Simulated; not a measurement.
Consider the following.

```
BeSe
1.0
    0.03197     2.54767     2.59220
    2.58132    -0.00712     2.63129
    2.58741     2.59284    -0.01320
Se Be
1 1
Direct
  0.75250   0.74910   0.74869
  0.99750   0.00090   0.00131
```

No spin polarisation.

Computed with PBE, spin-orbit coupling left out, earlier PAW set. Γ-centred 11×11×11 mesh, Fermi–Dirac width 0.05 eV.

**Question.** Predict the gap character and band gap.

**Answer.** 
```json
{
 "gap_character": "indirect, Γ → V",
 "band_gap": "2.49 eV"
}
```

The cells carry an imposed strain or load. No phonon test of stability was made. The cell was made from BeSe in the zinc blende structure (space group F-43m, No. 216) by this change: strain tensor (xx, yy, zz, yz, xz, xy) = (−0.79, −0.58, +1.14, −1.01, +0.50, +0.74) %.
